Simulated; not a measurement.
V: response to strain

Take V in the bcc (W type) structure (space group Im-3m, No. 229; relaxed with 0.1 eV smearing) as the base.

```yaml
crystal:
  lattice:
    - [-1.49942, 1.49942, 1.49942]
    - [1.49942, -1.49942, 1.49942]
    - [1.49942, 1.49942, -1.49942]
  atoms:
    - { symbol: V, position: [0.00000, 0.00000, 0.00000] }
```

Cartesian axes are those of the cell as printed.

Strains are applied to the cell and any free atomic positions relax; under biaxial strain the out-of-plane vector relaxes too; under stress the whole cell relaxes.

Calculations: Kohn–Sham DFT with the PBE functional, run with PAW and 420 eV plane waves, scalar-relativistic without spin-orbit coupling, earlier PAW set.

Notes on the quantities. pressure: mean of the normal stresses, compression positive.

| change | volume per atom | pressure | space group |
|---|---|---|---|
| base | 13.48 Å³ | 0.0 GPa | Im-3m (No. 229) |
| biaxial strain +1.11 %, plane normal [001], relaxed out of plane | 13.63 Å³ | (withheld) | I4/mmm (No. 139) |
| isotropic strain −2.88 % | 12.35 Å³ | 18.7 GPa | Im-3m (No. 229) |
| isotropic strain −1.66 % | 12.82 Å³ | 10.0 GPa | Im-3m (No. 229) |
| uniaxial strain ε_xx = +1.31 % | 13.66 Å³ | -2.3 GPa | I4/mmm (No. 139) |
| uniaxial strain ε_yy = +1.32 % | 13.66 Å³ | -2.3 GPa | I4/mmm (No. 139) |
| uniaxial strain ε_zz = +0.91 % | 13.61 Å³ | -1.6 GPa | I4/mmm (No. 139) |
| uniaxial stress, 3 GPa compression along x | (withheld) | – | I4/mmm (No. 139) |
| tensor shear ε_xy = +3.16 % | 13.47 Å³ | (withheld) | Fmmm (No. 69) |
| uniaxial stress, 0.5 GPa tension along x | 13.50 Å³ | – | I4/mmm (No. 139) |

Some entries are withheld; estimate them.


- biaxial strain +1.11 %, plane normal [001], relaxed out of plane, pressure: -1.8 GPa
- uniaxial stress, 3 GPa compression along x, volume per atom: 13.41 Å³
- tensor shear ε_xy = +3.16 %, pressure: 0.2 GPa

Stability under load was not tested beyond the relaxation. Starting moments died away, wholly or in part, for the base; another magnetic solution may exist. The final runs are not spin-polarised.
